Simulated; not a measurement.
A structure of InTe on InTe (InTe a predicted or substrate-bound sheet, here free) off equilibrium:

```
CELL_PARAMETERS angstrom
      4.31236     0.00000     0.00000
     -2.15618     3.73461     0.00000
      0.00000     0.00000    32.26000
ATOMIC_POSITIONS crystal
  Te 0.66667 0.33333 0.27898
  In 0.33333 0.66667 0.32176
  In 0.33333 0.66667 0.40918
  Te 0.66667 0.33333 0.45195
  Te 0.66667 0.33333 0.54805
  In 0.33333 0.66667 0.59082
  In 0.33333 0.66667 0.67824
  Te 0.66667 0.33333 0.72102
```

These are PBE (plane waves to 420 eV, PAW) values and carry that method's errors. No spin–orbit coupling. Its k-point mesh 9×9×1, Fermi–Dirac width 0.01 eV. A dipole correction is on.

Problem. What forces act on the atoms (eV/Å, in the order given)?

Solution. 
```csv
atom,Fx,Fy,Fz
Te1,0.000,0.000,-0.223
In2,0.000,0.000,0.164
In3,0.000,0.000,-0.553
Te4,0.000,0.000,-1.091
Te5,0.000,0.000,1.091
In6,0.000,0.000,0.553
In7,0.000,0.000,-0.164
Te8,0.000,0.000,0.223
```
